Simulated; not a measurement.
## Worked example: self-consistent single point of a (001) slab of Y (cut from a parent of space group no. 194; 4 atoms in the cell) in the unnamed code

Computed with PBEsol, PAW files made with PBE (plane waves; the unnamed code).

The input file:

Unnamed-code input:
```yaml
crystal:
  lattice:
    - [3.62122200, 0.00000000, 0.00000000]
    - [-1.81061100, 3.13607000, 0.00000000]
    - [0.00000000, 0.00000000, 24.73850000]
  atoms:
    - { symbol: Y, position: [0.01107300, -0.00988000, 0.67667800] }
    - { symbol: Y, position: [-0.00890400, 0.00576600, 0.44136800] }
    - { symbol: Y, position: [0.34137900, 0.66906200, 0.32489200] }
    - { symbol: Y, position: [0.65645200, 0.33505200, 0.55706100] }
kpoints:
  mp_grid: { grid: [11, 11, 1] }
hamiltonian:
  xc: pbesol
  pseudopotentials: { paw: { folder: ./paw }, kind: paw }
scf:
  occupations: { method: cold, width: 0.272 }
output:
  forces: true
  eigenvalues: true
  stress: true
```

Output, abridged:

```
WARN basis.ecutwfc = 420 eV, the default
Pseudopotentials: kind: paw
Pseudopotential: Y, paw, valence charge 11
Crystal: 4 atoms, lattice volume = 280.940 Å³
Basis set: ecut = 420 eV, 5411 PW (Γ), exchange–correlation on 50×50×360 points (8 copies of the dense FFT grid, shifted against one another)
Bands: 27, of which v1, the nominal top of the filled ones, is band 22 counted from 1 (21 counted from 0)
Symmetry: 1 space group operations
Space group: P1 (ITA 1), of the structure as read, at distance tolerance 6.5e-5 Å
k-points: 61 of 121 (time reversal used)
PAW frozen core: Y, regenerated for the run's functional, and the local potential with it
Initial density: superposition of atomic densities (neutral atoms: chi_scale 0, normalization atom)
Initial wavefunctions: pseudopotential atomic-orbital guess
Eigensolver: davidson
Functional: x = pbesol(κ = 0.804, μ = 0.12345679012345678), c = pbesol(β = 0.046)
SCF iter   1: F=—  HF=-15180.809919 eV  |F-HF|=—  |Δ(HF+E_count)|=         —  Δρ=2.00e-2  dr2=3.12e1  ethr=3.10e-3  ⟨swp⟩=7.2  Hψ=7863  notcnv=0
all-band conjugate gradients solve this SCF's bands
preconditioner: auto → LDOS
SCF iter   2: F=—  HF=-15179.996472 eV  |F-HF|=—  |Δ(HF+E_count)|=   8.13e-1  S|Δr|=    0.00e0  Δρ=2.05e-2  dr2=3.97e1  ethr=3.10e-3  ⟨swp⟩=4.6  Hψ=11577  notcnv=0
automatic band count: the SCF goes on with 32 bands, as 27 were too few: the levels above may hold too much charge
SCF iter   3: F=—  HF=-15178.760669 eV  |F-HF|=—  |Δ(HF+E_count)|=    1.24e0  S|Δr|=    0.00e0  Δρ=5.14e-3  dr2=1.49e0  ethr=3.10e-3  ⟨swp⟩=2.5  Hψ=3441  notcnv=0  defer=86
SCF iter   4: F=—  HF=-15178.721139 eV  |F-HF|=—  |Δ(HF+E_count)|=   3.95e-2  S|Δr|=    0.00e0  Δρ=1.92e-3  dr2=3.05e-2  ethr=3.10e-3  ⟨swp⟩=1.0  Hψ=1904  notcnv=0  defer=86
SCF iter   5: F=—  HF=-15178.722986 eV  |F-HF|=—  |Δ(HF+E_count)|=   1.85e-3  S|Δr|=    0.00e0  Δρ=1.04e-3  dr2=6.59e-2  ethr=6.92e-5  ⟨swp⟩=2.1  Hψ=2889  notcnv=0  defer=86
SCF iter   6: F=—  HF=-15178.721104 eV  |F-HF|=—  |Δ(HF+E_count)|=   1.88e-3  S|Δr|=    0.00e0  Δρ=2.78e-4  dr2=7.07e-3  ethr=6.92e-5  ⟨swp⟩=1.0  Hψ=1866  notcnv=0  defer=86
SCF iter   7: F=—  HF=-15178.720939 eV  |F-HF|=—  |Δ(HF+E_count)|=   1.65e-4  S|Δr|=    0.00e0  Δρ=7.79e-5  dr2=4.43e-4  ethr=1.61e-5  ⟨swp⟩=1.0  Hψ=1866  notcnv=0  defer=86
SCF iter   8: F=—  HF=-15178.720931 eV  |F-HF|=—  |Δ(HF+E_count)|=   7.11e-6  S|Δr|=    0.00e0  Δρ=3.07e-5  dr2=9.66e-6  ethr=1.01e-6  ⟨swp⟩=1.8  Hψ=1992  notcnv=0  defer=86
SCF iter   9: F=—  HF=-15178.720989 eV  |F-HF|=—  |Δ(HF+E_count)|=   5.72e-5  S|Δr|=    0.00e0  Δρ=1.05e-5  dr2=5.91e-6  ethr=2.20e-8  ⟨swp⟩=2.5  Hψ=3201  notcnv=0  defer=86
SCF iter  10: F=—  HF=-15178.720989 eV  |F-HF|=—  |Δ(HF+E_count)|=   1.67e-7  S|Δr|=    0.00e0  Δρ=4.57e-6  dr2=1.79e-6  ethr=1.34e-8  ⟨swp⟩=1.3  Hψ=1887  notcnv=0  defer=86
SCF iter  11: F=-15178.720989 eV  HF=-15178.720989 eV  |F-HF|=8.03e-9  |Δ(HF+E_count)|=   3.34e-8  S|Δr|=    0.00e0  Δρ=1.04e-6  dr2=1.51e-8  ethr=2.27e-10  ⟨swp⟩=13.4  Hψ=9427  notcnv=0
SCF 1 converged in 11 iterations: F = -15178.720989 eV  dr2 = 1.51e-8
SCF converged after 11 iterations
Stability not checked (fill_not_monotonic)
Free energy (F): -15178.720989 eV
Harris-Foulkes:  -15178.720989 eV  (|F-HF|=8.03e-9)
Internal energy: -15178.686097 eV  (E = F + TS)
E sigma→0 (E₀):  -15178.709358 eV
Entropy (-TS):   -0.034891 eV (-8.723 meV/atom)
Fermi energy:    2.704126 eV
Step filling:    the computed levels leave a gap of 0.0024 eV = 0.0 smearing widths
--- Per-component energies (eV) ---
  E_band       = -784.102485
  E_kinetic    = 1256.435658
  E_local      = -21086.511056  (includes V_loc(G=0)·N_el)
  E_nonlocal   = 114.791357
  E_hartree    = 9951.111195
  E_xc         = -703.726525
  E_vxc        = -812.736480  (∫ρ·V_xc dr)
  E_paw        = -11055.286536  (= ΣΔE_a)
  E_vpaw       = -158.319611  (= ΣTr[D̂ρ^β])
  E_aug_tail   = 0.000092  (compensation charges beyond the density's cutoff)
  E_ewald      = 6343.904625
  E_core_change = 0.595093  (= ΣΔE_core)
  E_smearing   = -0.034891  (= −TS)
  E_closure    = -0.000000  (closes the sum)
  Σ components = -15178.720989   (vs F -15178.720989, Δ=0.00e0)
--- Forces (eV/Å), atoms counted from 1 ---
  atom   1  Y     -0.05540764     0.01954360    -0.42328930
  atom   2  Y      0.03594885    -0.01045668    -0.23631225
  atom   3  Y     -0.03774841     0.00508986     0.29769493
  atom   4  Y      0.05720792    -0.01417673     0.36191350
  max |Σ_I F_I| component: 6.87e-6 eV/Å
--- Stress (GPa, compression-positive) ---
       -1.702694       0.062720      -0.028540
        0.062720      -1.669722       0.033378
       -0.028540       0.033378      -1.303816
  P = ⅓ Tr σ = -1.5587 GPa (-15.587 kbar)
  The stress holds the Pulay correction. Without it, at fixed plane waves, as pw.x and ABINIT print it: P = -1.5604 GPa
--- Band table (eV; the first three rows and the last of 61) ---
  k-point 0: bands = ["-40.3835", "-40.3547", "-39.8196", "-39.7328", "-20.4786", "-20.4593", "-20.1507", "-20.1504", "-20.1262", "-20.1258", "-19.9541", "-19.6440", "-19.6290", "-19.6281", "-19.5477", "-19.5466", "-1.7350", "-1.1120", "-0.2728", [...]
  k-point 1: bands = ["-40.3805", "-40.3517", "-39.8163", "-39.7301", "-20.4723", "-20.4538", "-20.1835", "-20.1592", "-20.1579", "-20.1336", "-19.9472", "-19.6754", "-19.6373", "-19.6299", "-19.5767", "-19.5535", "-1.5606", "-0.9422", "-0.1047", [...]
  k-point 2: bands = ["-40.3725", "-40.3436", "-39.8074", "-39.7228", "-20.4559", "-20.4391", "-20.2695", "-20.2459", "-20.1776", "-20.1535", "-19.9335", "-19.7578", "-19.6594", "-19.6590", "-19.6288", "-19.5709", "-1.0683", "-0.4703", "0.3511", [...]
  k-point 60: bands = ["-40.3478", "-40.3187", "-39.7799", "-39.7006", "-20.5047", "-20.4842", "-20.4113", "-20.3939", "-20.2543", "-20.2306", "-20.0006", "-19.9477", "-19.7790", "-19.7417", "-19.6634", "-19.6387", "0.8306", "1.0786", "1.3887", [...]
```

The run converged in 11 iterations.

The starting cell was generated: these elements placed on a structure prototype, without a prior relaxation; it need not be a known phase or ordering of this composition. The slab is cut from that crystal, and its faces are unrelaxed. Its atoms were displaced at random.

Cost on one core of a shared machine: roughly 80 s.
